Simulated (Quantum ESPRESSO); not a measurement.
Output of a Quantum ESPRESSO run (abridged):

```
     file Ni.pbe-n-rrkjus_psl.1.0.0.UPF: wavefunction(s)  3D renormalized
     G-vector sticks info
     --------------------
     sticks:   dense  smooth     PW     G-vecs:    dense   smooth      PW
     Sum         725     489    149                14531     8025    1419

     bravais-lattice index     =            1
     lattice parameter (alat)  =       5.4990  a.u.
     unit-cell volume          =     166.2835 (a.u.)^3
     number of atoms/cell      =            2
     number of atomic types    =            2
     number of electrons       =        13.00
     number of Kohn-Sham states=           11
     kinetic-energy cutoff     =      50.0000  Ry
     charge density cutoff     =     300.0000  Ry
     scf convergence threshold =      1.0E-10
     mixing beta               =       0.7000
     number of iterations used =            8  plain     mixing
     Exchange-correlation= PBE
                           (   1   4   3   4   0   0   0)

     crystal axes: (cart. coord. in units of alat)
               a(1) = (   1.000000   0.000000   0.000000 )
               a(2) = (   0.000000   1.000000   0.000000 )
               a(3) = (   0.000000   0.000000   1.000000 )

     reciprocal axes: (cart. coord. in units 2 pi/alat)
               b(1) = (  1.000000  0.000000  0.000000 )
               b(2) = (  0.000000  1.000000  0.000000 )
               b(3) = (  0.000000  0.000000  1.000000 )

     ./Al.pbe-n-rrkjus_psl.1.0.0.UPF
     Pseudo is Ultrasoft + core correction, Zval =  3.0
     Using radial grid of 1135 points,  6 beta functions with:
     Q(r) pseudized with 0 coefficients

     ./Ni.pbe-n-rrkjus_psl.1.0.0.UPF
     Pseudo is Ultrasoft + core correction, Zval = 10.0
     Using radial grid of 1195 points,  6 beta functions with:
     Q(r) pseudized with 0 coefficients

     atomic species   valence    mass     pseudopotential
     Al                3.00    26.98150     Al( 1.00)
     Ni               10.00    58.69340     Ni( 1.00)

     48 Sym. Ops., with inversion, found

   Cartesian axes

     site n.     atom                  positions (alat units)
         1        Al     tau(   1) = (   0.5000000   0.5000000   0.5000000  )
         2        Ni     tau(   2) = (   0.0000000   0.0000000   0.0000000  )

     number of k points=    35  Gaussian smearing, width (Ry)=  0.0073
                       cart. coord. in units 2pi/alat
        k(    1) = (   0.0000000   0.0000000   0.0000000), wk =   0.0039062
        k(    2) = (   0.0000000   0.0000000   0.1250000), wk =   0.0234375
        k(    3) = (   0.0000000   0.0000000   0.2500000), wk =   0.0234375
   [... 32 lines left out ...]

     Dense  grid:    14531 G-vectors     FFT dimensions: (  32,  32,  32)

     Smooth grid:     8025 G-vectors     FFT dimensions: (  25,  25,  25)

     Initial potential from superposition of free atoms

     starting charge      12.9975, renormalised to      13.0000

     Self-consistent Calculation

     iteration #  1     ecut=    50.00 Ry     beta= 0.70
     Davidson diagonalization with overlap
     ethr =  1.00E-02,  avg # of iterations =  4.8

     total energy              =    -105.53963321 Ry
     estimated scf accuracy    <       0.25013553 Ry

     iteration #  2     ecut=    50.00 Ry     beta= 0.70
     Davidson diagonalization with overlap
     ethr =  1.92E-03,  avg # of iterations =  3.2

     total energy              =    -105.21346242 Ry
     estimated scf accuracy    <       4.51241955 Ry

     iteration #  3     ecut=    50.00 Ry     beta= 0.70
     Davidson diagonalization with overlap
     ethr =  1.92E-03,  avg # of iterations =  2.7

     total energy              =    -105.71159110 Ry
     estimated scf accuracy    <       0.00149326 Ry

   [... 6 blocks of this kind left out ...]

     iteration # 10     ecut=    50.00 Ry     beta= 0.70
     Davidson diagonalization with overlap
     ethr =  1.61E-10,  avg # of iterations =  1.2

     total energy              =    -105.71356362 Ry
     estimated scf accuracy    <          1.2E-10 Ry

     iteration # 11     ecut=    50.00 Ry     beta= 0.70
     Davidson diagonalization with overlap
     ethr =  9.58E-13,  avg # of iterations =  4.3

     End of self-consistent calculation

          k = 0.0000 0.0000 0.0000 (  1021 PWs)   bands (ev):

     0.4869   8.3688   8.3688   9.9954   9.9954   9.9954  16.8106  16.8106
    16.8106  19.4842  19.4842

          k = 0.0000 0.0000 0.1250 (   989 PWs)   bands (ev):

     0.7677   8.3306   8.4327   9.8802   9.8802  10.0082  14.6823  17.1778
    17.1778  19.5105  21.2619

   [... 33 blocks of this kind left out ...]

     the Fermi energy is    11.3873 ev

!    total energy              =    -105.71356363 Ry
     estimated scf accuracy    <          5.2E-11 Ry
     smearing contrib. (-TS)   =      -0.00047272 Ry
     internal energy E=F+TS    =    -105.71309091 Ry

     The total energy is F=E-TS. E is the sum of the following terms:
     one-electron contribution =     -25.00156659 Ry
     hartree contribution      =      28.76662642 Ry
     xc contribution           =     -44.48776449 Ry
     ewald contribution        =     -64.99038625 Ry

     convergence has been achieved in  11 iterations

     Forces acting on atoms (cartesian axes, Ry/au):

     atom    1 type  1   force =     0.00000000    0.00000000    0.00000000
     atom    2 type  2   force =     0.00000000    0.00000000    0.00000000

     Total force =     0.000000     Total SCF correction =     0.000000

          total   stress  (Ry/bohr**3)                   (kbar)     P=      -30.83
  -0.00020955   0.00000000   0.00000000          -30.83        0.00        0.00
   0.00000000  -0.00020955   0.00000000            0.00      -30.83        0.00
   0.00000000   0.00000000  -0.00020955            0.00        0.00      -30.83

   JOB DONE.
```

### Question
Reconstruct the input of this run.

### Answer
Other spellings and defaults could give the same log, and not every line can be read from it. The input that was run (DFT, PBE, plane waves, PSlibrary ultrasoft (PBE) pseudopotentials):

```fortran
&control
 calculation = 'scf',
 prefix = 'nial',
 outdir = './work',
 pseudo_dir = './',
 tprnfor = .true.,
 tstress = .true.,
/
&system
 ibrav = 1,
 celldm(1) = 5.4989915288,
 nat = 2,
 ntyp = 2,
 ecutwfc = 50,
 ecutrho = 300,
 occupations = 'smearing',
 smearing = 'gaussian',
 degauss = 0.0073499,
/
&electrons
 conv_thr = 1e-10,
/
ATOMIC_SPECIES
Al    26.9815  Al.pbe-n-rrkjus_psl.1.0.0.UPF
Ni    58.6934  Ni.pbe-n-rrkjus_psl.1.0.0.UPF
ATOMIC_POSITIONS alat
Al    0.5000000000    0.5000000000    0.5000000000
Ni    0.0000000000    0.0000000000    0.0000000000
K_POINTS automatic
8 8 8  0 0 0
```

The starting cell has typed, rounded lattice constants, without a prior relaxation at this level. Its lattice was rescaled by a random factor within 2.5 % of one. Spin polarisation is off. With a pressure of about -3 GPa the cell is away from its equilibrium volume at this level.
